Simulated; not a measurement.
Consider WS2 in the 2H-MoS2 type structure (space group P6_3/mmc, No. 194; a = 3.154 Å, c = 12.137 Å; layered, stacked along the Cartesian z axis). Axes: x lies along a and z along c of the hexagonal cell.

All numbers come from PBE-D3(BJ) (PAW, no SOC).

One thing is altered: the cell is compressed by 1.39 % along x with no lateral relaxation; the atoms relax in the strained cell.

### Question
Predict the stress tensor and what it implies for the stiffness.

### Answer
Stress of the strained cell less that of the base (GPa, compression positive):
```
   3.72    0.00    0.00
   0.00    0.74    0.00
   0.00    0.00    0.16
```

Then −Δσ_ii/ε with ε = -0.0139 gives secant stiffness values (nonlinear terms included at this strain): C11 ≈ 268 GPa and C12 ≈ 53 GPa.

Whether these cells are dynamically stable was not tested.
